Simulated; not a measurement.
# N interstitial (metastable polar orthorhombic ZrO2 host)

The numbers are results of PBE, PAW (plane waves to 420 eV), not measurements. The supercell holds 96 host sites (2×2×2 repeats of a cell of 12 atoms), with a 2×2×2 shifted k-point sampling for the final energies. Site at the start: void with 2O nearest, no. 1. Charged cells carry a point-charge image correction with potential alignment at far atoms. Dielectric constants: PBE linear response of the host. These values are not converged in cell size to better than tenths of an eV.  Spin–orbit coupling is left out. Each state is the lowest found from its start. For charge +1 only a spinless state was run. Its N–O pair resembles NO⁻, which is a triplet when free, so a triplet could lie lower here and would raise ε(+1/0).

Formation energies E_f are given with the Fermi level at the valence-band maximum. Chemical conditions: Zr-rich (Δμ(N) = -3.46 eV, bounded by rock-salt ZrN; only phases computed here count, gases as isolated molecules at 0 K). Reference phases: N: N2 molecule in a box.

The name describes the start; the neighbours show where the atoms ended.

Charges with a result: +1, 0, −1. Others weren't obtained, and one of them could lie lower, also by skipping a charge.

```json
[
 {"charge": "+1", "moment (μB)": "not spin-polarised", "point group": "C1", "largest move off a lattice site (Å)": "0.65", "neighbours of the last N atom of the defect at the end (Å)": "O 1.26, O 2.15, Zr 2.17, Zr 2.18, O 2.46", "image correction with alignment (eV)": "0.14", "E_f, Zr-rich (eV)": "6.88"},
 {"charge": "0", "moment (μB)": "1.0", "point group": "C1", "largest move off a lattice site (Å)": "0.67", "neighbours of the last N atom of the defect at the end (Å)": "O 1.34, Zr 2.12, Zr 2.18, O 2.45", "image correction with alignment (eV)": "0.00", "E_f, Zr-rich (eV)": "7.88"},
 {"charge": "−1", "moment (μB)": "not spin-polarised", "point group": "C1", "largest move off a lattice site (Å)": "0.60", "neighbours of the last N atom of the defect at the end (Å)": "O 1.45, Zr 2.04, Zr 2.07, O 2.42, O 2.59, Zr 2.60", "image correction with alignment (eV)": "-0.02", "E_f, Zr-rich (eV)": "9.59"}
]
```

Point groups are those of the whole cell at tolerances of 0.03 and 0.1 Å ("near" where only the looser one holds); none is given for unsettled states.

Transition levels above the valence-band maximum: ε(+1/0) = 1.00 eV; ε(0/−1) = 1.70 eV. On the lower envelope of the bound states, inside the gap: (+1/0) at 1.00 eV; (0/−1) at 1.70 eV.

Flagged in the runs: a host whose relaxation on this sampling wasn't shown to rest.
